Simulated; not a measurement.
Consider the energy of the reaction as written. Reaction: 2 cell B → cell A. A negative value means that the right-hand side lies lower.

Cell A: a slab of SnO (P4/nmm) cut along (001), 8 atoms, square cell of 3.84 Å (14.7 Å²), symmetry P4/nmm, 7.1 Å thick under 16 Å of vacuum, in-plane vectors held at the crystal's; planes from bottom to top: (Sn | O2 | Sn) × 2, in two layers with no bond between them; all atoms within 0.5 Å of the crystal's sites, so no reconstruction; spin state with PBE: run without spin, k-point mesh 8×8×1.
```
CELL_PARAMETERS angstrom
      3.83665     0.00000     0.00000
      0.00000     3.83665     0.00000
      0.00000     0.00000    23.00215
ATOMIC_POSITIONS crystal
  Sn 0.00000 0.50000 0.44642
  Sn 0.50000 0.00000 0.34484
  O  0.50000 0.50000 0.39569
  O  0.00000 0.00000 0.39569
  Sn 0.00000 0.50000 0.65516
  Sn 0.50000 0.00000 0.55358
  O  0.50000 0.50000 0.60431
  O  0.00000 0.00000 0.60431
```

Cell B: a layer of SnO (P4/nmm), 4 atoms, square cell of 3.84 Å (14.7 Å²), symmetry P4/nmm, 2.4 Å thick under 16 Å of vacuum, in-plane vectors held at the crystal's; planes from bottom to top: Sn | O2 | Sn; all atoms within 0.5 Å of the crystal's sites, so no reconstruction; spin state with PBE: run without spin, k-point mesh 8×8×1.
```
SnO
1.0
    3.83665     0.00000     0.00000
    0.00000     3.83665     0.00000
    0.00000     0.00000    18.24118
Sn O
2 2
Direct
  0.00000   0.50000   0.56452
  0.50000   0.00000   0.43548
  0.50000   0.50000   0.50000
  0.00000   0.00000   0.50000
```

Computed with an electronic-structure code (plane waves, PAW), the program's default PAW set, cutoff 420 eV, 500 eV for r2SCAN. The structures are at rest with PBE+D3(BJ), within the held lattices; other levels are single points on them. HSE06 runs on coarser k-point meshes, mended by the PBE difference between the two meshes. Neutral cells; Fermi-Dirac smearing of at most 0.05 eV in the solids, energies taken to zero width. The lattices are those relaxed with PBE+D3(BJ), so at other levels the solids can be strained, which adds to the spread. A dispersion term (D3(BJ), or D4 for r2SCAN) was computed beside these levels and is taken off wherever the name lacks it. No zero-point or thermal terms. No structure search was made; lower ones may exist. The runs are scalar-relativistic, without spin-orbit coupling. Values are for these cell sizes.

**Question.** Predict the value from r2SCAN.

**Answer.** -0.21 eV, for 2 cell B → cell A.

**Question.** What do the other levels give, and how wide is the spread?

**Answer.** 
```json
[
 {"Functional": "PBE", "value (eV)": "-0.11", "less r2SCAN": "0.10"},
 {"Functional": "PBE+D3(BJ)", "value (eV)": "-0.48", "less r2SCAN": "-0.27"},
 {"Functional": "r2SCAN+D4", "value (eV)": "-0.38", "less r2SCAN": "-0.17"},
 {"Functional": "HSE06", "value (eV)": "-0.15", "less r2SCAN": "0.06"}
]
```

The levels span 0.37 eV, from PBE+D3(BJ) (-0.48) to PBE (-0.11).

The program is a code for electronic structure.
